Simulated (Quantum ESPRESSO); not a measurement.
# σyy against uniaxial strain in antifluorite Be2C (space group 225): C12 (Quantum ESPRESSO, PBE)

```
CELL_PARAMETERS angstrom
      0.00000     2.16617     2.16617
      2.13368     0.00000     2.16617
      2.13368     2.16617     0.00000
ATOMIC_POSITIONS crystal
  Be 0.25000 0.25000 0.25000
  Be 0.75000 0.75000 0.75000
  C  0.00000 0.00000 0.00000
```

Method: PBE, GBRV 1.5 ultrasoft (PBE) pseudopotentials (plane waves; Quantum ESPRESSO 7.5). Settings: ecutwfc = 52 Ry; ecutrho = 260 Ry; occupations = smearing; smearing = fermi-dirac; degauss = 0.000734986 Ry; potentials = {Be: be_pbe_v1.4.uspp.F.UPF, C: c_pbe_v1.2.uspp.F.UPF}; K_POINTS = automatic 14 14 14 0 0 0; conv_thr = 1e-10 Ry; mixing_beta = 0.4. The cell above is the first row's. The rows stretch one cube axis (x) by the strain ε and hold the other two. Stress is positive in tension. In all rows fractional positions and the k mesh are held.

```
ε (%)  σyy (GPa)
-----  ---------
-1.5      -0.307
-1.0      -0.191
-0.5      -0.088
0.0        0.005
0.5        0.084
1.0        0.153
1.5        0.212
2.0            ?
```

Problem. Using a parabola, estimate the missing σyy at ε = 2.0 from the other rows, showing the fit.

Solution. Least squares gives σyy = 0.0041 + 0.17264·ε - 0.02300·ε². Residuals (row less fit): -0.0004, 0.0005, 0.0000, 0.0009, -0.0007, -0.0007, 0.0007; standard error 0.0008 (degrees of freedom: 4). The slope at ε = 0, 0.17264 GPa per cent, gives C12 ≈ 100 × 0.17264 = 17 GPa, for the static lattice. At the withheld row, σyy = 0.0041 + 0.17264 × 2.0 - 0.02300 × 2.0² = 0.2574 GPa. The calculation gives 0.259 GPa, 0.0016 GPa above the prediction (0.3 % of the range of σyy in the table). The row lies outside the fitted rows, so this is an extrapolation. From the scatter of the fitted rows alone, a prediction at this place has a standard error of 0.0015 GPa, so the miss is 1.0 times that.

Carrying the step between the two nearest rows on in a straight line would have given 0.271, off by 0.012; series whose last step already gives the withheld value aren't shown. The reference cell has the volume at which an earlier scan in this program and functional put its minimum by a fit. The runs keep the symmetry of the cell, so they don't test it for distortions. The unstrained cell stands at a pressure of 0.00 GPa, and the constants belong to that pressure. By symmetry this strain leaves no force on the atoms; the largest in the rows is 0.000 eV/Å. Cutoffs and mesh are single choices, not tested for convergence of this quantity. Series with a scatter that would blur these digits, or in which a gap closes, are not shown. Strain series were run only where this level's volume lies within 10 % of a first guess from the measured size.
